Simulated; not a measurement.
Consider the following.

```
PbTiO3
1.0
    3.79686     0.00000     0.00000
    0.00000     3.79686     0.00000
    0.00000     0.00000     3.79686
Pb Ti O
1 1 3
Direct
  0.00000   0.00000   0.00000
  0.50000   0.50000   0.50000
  0.00000   0.50000   0.50000
  0.50000   0.50000   0.00000
  0.50000   0.00000   0.50000
```

No spin polarisation.

All numbers come from PBEsol (PAW, no spin-orbit coupling), earlier PAW set. Γ-centred 9×9×9 mesh, Fermi–Dirac width 0.05 eV.

Question: Predict the gap character and band gap.

Answer: Gap character: direct at X
Band gap: 1.39 eV

Spin-orbit coupling, missing from the scalar runs, can matter with Pb. Load acts through the strain it causes; cell and atoms are relaxed under it. Stability against distortions was not tested. No other phases were tried under pressure. The final runs are not spin-polarised. The cell was made from PbTiO3 in the cubic perovskite structure (space group Pm-3m, No. 221) by this change: pressure 22.5 GPa. Many cubic perovskites are stable only at high temperature; tilts and polar distortions were not tested. This is not the structure that PbTiO3 has at room temperature and ambient pressure.
